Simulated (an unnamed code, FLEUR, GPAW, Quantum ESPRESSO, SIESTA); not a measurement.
**Code comparison for GeTe (R3m, 2 atoms in the cell)**

Self-consistent single point.

```xyz
2
Lattice="2.0685 1.1943 3.6334 -2.0685 1.1943 3.6334 0.0000 -2.3885 3.6334" Properties=species:S:1:pos:R:3 pbc="T T T"
Ge     0.0000     0.0000    10.8155
Te     0.0000     0.0000     5.7638
```

Shared settings, as the unnamed code writes them: kpoints.mp_grid.grid = 2 2 2; scf.occupations.method = fixed. Potentials and cutoffs stand in the table.

| code | model | pressure (GPa) | largest force (eV/Å) | gap on the mesh (eV) | cutoff |
|---|---|---|---|---|---|
| GPAW | PBE, GPAW PAW datasets PBE (gpaw-data 1.0.1) | 12.35 | 1.942 | 0.552 | 600 eV |
| unnamed code | PBE, default PAW files | 12.50 | 1.932 | 0.568 | default |
| FLEUR | PBE, all-electron FLAPW (FLEUR), scalar-relativistic valence | – | – | 0.561 | Kmax 4.1 1/bohr |
| SIESTA | GGA PBE, numerical atomic orbitals DZP, PseudoDojo PBE standard norm-conserving potentials (rewritten from UPF to PSML) | 13.82 | 1.624 | 0.568 | grid 350 Ry |
| Quantum ESPRESSO | PBE, SSSP 1.1.2 efficiency (PBE) pseudopotentials | 13.14 | 1.971 | 0.489 | 50 Ry |

A dash marks a value that a program does not give, or that is left out as unsure.

Gaps are read on the mesh. Another mesh or the band path gives a smaller gap, so these values are not converged in the mesh.

On the unnamed code's run: spin-orbit coupling is off.

The spread over the programs that give each value: pressure within 1.47 GPa; largest force within 0.347 eV/Å; gap on the mesh within 0.079 eV.

SIESTA uses small atom-centred bases, whose incompleteness enters pressures, forces and empty levels differently from a plane-wave cutoff. FLEUR treats all electrons, but the usual bases taken here (sphere radii, linearisation, local orbitals, empty states) were not tested for convergence, so the values are no reference for the others. The unnamed code's pressure is given at a fixed set of plane waves, as the other plane-wave codes print theirs. In the pressure, SIESTA (by 1.31) lies more than 1 GPa from the median of the plane-wave programs. In the force vectors, SIESTA (by 0.318) lies more than 0.08 eV/Å from the median of the plane-wave programs.

On the base mesh (8 8 8) the same programs gave: the unnamed code pressure 2.98 GPa, gap on the mesh 0.458 eV; Quantum ESPRESSO pressure 2.92 GPa, gap on the mesh 0.420 eV; GPAW pressure 2.74 GPa, gap on the mesh 0.466 eV; FLEUR gap on the mesh 0.452 eV; SIESTA pressure 4.54 GPa, gap on the mesh 0.490 eV.

The values differ from the base mesh's, so the mesh still matters here: the table compares the programs at equal settings.

The starting cell comes from a database of computed structures (which also holds hypothetical and non-ambient phases and stackings), without a prior relaxation at this level. Its lattice was rescaled by a random factor within 2.5 % of one.

Left out of this page: CP2K (on another mesh); Elk (not drawn, or without a comparable value).

Keys are those of the unnamed code.
